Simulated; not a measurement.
Band-edge transport in semiconductors and insulators: ZnS (F-43m) under several functionals (unnamed code without spin-orbit coupling). The PBE cell:

```
CELL_PARAMETERS angstrom
      0.00000     2.72183     2.72183
      2.72183     0.00000     2.72183
      2.72183     2.72183     0.00000
ATOMIC_POSITIONS crystal
  Zn 0.00000 0.00000 0.00000
  S  0.25000 0.25000 0.25000
```

```csv
Functional,cell relaxed with,volume (Å³/atom),band gap,electron conductivity mass,hole conductivity mass,"Seebeck coefficient, n-type 1e19 cm⁻³"
PBE,PBE,20.16,2.01 eV,0.180 mₑ,0.80 mₑ,-104 μV/K
PBEsol,PBEsol,19.21,2.08 eV,0.179 mₑ,0.74 mₑ,-104 μV/K
r2SCAN,PBEsol,19.21,2.78 eV,0.21 mₑ,0.75 mₑ,-117 μV/K
HSE06,PBEsol,19.21,(withheld),(withheld),(withheld),(withheld)
```

Q: Given the cheaper levels, estimate the HSE06 row.

A: 
- HSE06, band gap: 3.46 eV
- HSE06, electron conductivity mass: 0.21 mₑ
- HSE06, hole conductivity mass: 0.73 mₑ
- HSE06, Seebeck coefficient, n-type 1e19 cm⁻³: -119 μV/K

For the band gap, PBE gives 2.01 eV and HSE06 3.46 eV: PBE lies 42 % below.

Masses are for dilute carriers at 300 K, harmonic means over directions unless an axis is named. Seebeck coefficients are for the stated density at 300 K, with one relaxation time for all states and whether or not that doping can be reached. Spin-orbit coupling is left out.
